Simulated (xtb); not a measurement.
xtb 6.7.1, GFN2-xTB: Co(NMe2)(k2OAc)(dme) (CC1[O][Co]2(<-[O]=1)([N](C)C)<-[O](C)CC[O]->2C), charge 0, multiplicity 4, 33 atoms. The geometry is a generated start, not checked to be a minimum at this level.

```yaml
method: GFN2-xTB
"--acc": 1 (default)
"--etemp (K)": 300 (default)
detailed input (--input): "none: ANC optimiser, Lindh (1995) Hessian, microcycle=20, maxdispl=1.0, hlow=0.01 (default)"
basis_functions: 81
valence_electrons: 89
```

Charge 0 and multiplicity 4 are set for this test and not shown to be the ground state. GFN-xTB has no spin term: --uhf 3 sets the occupations alone.

The structure is relaxed from this start with --opt LEVEL for the levels crude, sloppy, loose, lax, normal, tight, vtight, extreme, once each. Up to the end of the extreme run atoms move by at most 1.7 Å along an axis.

Question: Which level is enough to come within 5 meV of the tightest end point?

Answer: tight: 98 cycles against 115, ending 0.18 meV above.

```tsv
level	cycles	energy above the extreme run (meV)	gradient norm (eV/Å)
crude	1	61	0.17
sloppy	1	61	0.17
loose	1	61	0.17
lax	28	14	0.073
normal	38	9.3	0.020
tight	98	0.18	0.0086
vtight	112	under 0.01	0.0034
extreme	115	—	0.0023
```
